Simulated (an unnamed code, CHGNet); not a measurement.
## Al₂Cu (I4/mcm, No. 140): lattice parameter a by level of theory

No measured value is used here.

| level (code) | value (Å) |
|---|---|
| CHGNet-r²SCAN | 5.920 |
| LDA (unnamed code) | ___ |
| PBE (unnamed code) | ___ |
| revPBE (unnamed code) | 6.093 |
| PBE-D4 (unnamed code) | 5.978 |
| r²SCAN (unnamed code) | 5.997 |
| r²SCAN+rVV10 (unnamed code) | 5.986 |
| PBE0 (unnamed code) | 6.068 |

Problem. What belongs in the gaps?

Solution. 
- LDA (unnamed code), value (Å): 5.939
- PBE (unnamed code), value (Å): 6.057

PBE0: the run has no spin polarisation, so it can have missed a magnetic state. Cutoffs and k meshes differ between the levels. The unnamed code's density-functional and Hartree–Fock values are scalar-relativistic unless marked +SOC, with PAW data made under PBE.

Machine-learned potentials (CHGNet-r²SCAN) are trained on DFT data: a solid inside that data is no test of them.
